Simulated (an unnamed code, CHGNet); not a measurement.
## NaF (rock salt), {100} plane, cut in the gap of 2.35 Å between FNa and FNa layers, slip along 1/2<110>

One fault in a tilted periodic cell of 6 layers (14.103 Å high, held); atoms relax along the normal alone, which with the held height raises the peaks somewhat. Slip vector 3.324 Å long. Levels: PBE (unnamed code, plane waves, PAW) and the machine-learned potential CHGNet 0.3.0.

No spin-orbit coupling.

```tsv
fraction of slip	CHGNet γ (mJ/m²)	PBE γ (mJ/m²)
0.000	0	0
0.083	34	43
0.167	126	?
0.250	258	328
0.333	383	?
0.417	470	589
0.500	500	624
0.583	470	589
0.667	383	?
0.750	258	328
0.833	126	?
0.917	34	43
```

Some entries are withheld; supply them.


- 0.167, PBE γ (mJ/m²): 163
- 0.333, PBE γ (mJ/m²): 485
- 0.667, PBE γ (mJ/m²): 485
- 0.833, PBE γ (mJ/m²): 163

At the PBE peak CHGNet gives 80 % of the PBE energy.
